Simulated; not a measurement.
AuI (P4₂/ncm, No. 138) was calculated with r²SCAN (PAW).

Numerical settings: plane-wave cutoff 500 eV, 10×10×4 k mesh (along the axes of the cell as run), Fermi–Dirac smearing 0.05 eV, scalar-relativistic PAW data made under PBE.

Computed at the level's own relaxed cell.

Q: Give the computed equilibrium volume per atom, lattice constant a, lattice parameter c and band gap.

A: 
- equilibrium volume per atom: 34.58 Å³/atom
- lattice constant a: 4.382 Å
- lattice parameter c: 14.408 Å
- band gap: 1.97 eV (on the SCF k mesh)

Note: the volume lies 6 % above that of the published cell; the cell has widely spaced layers and the level no dispersion term, so their spacing and the moduli can rest on weak binding.

Spin–orbit coupling is not included; with these elements it can move the gap by several tenths of an eV or more.

Static lattice: no zero-point or thermal effects.

Computing time: very roughly 10 core-minutes.
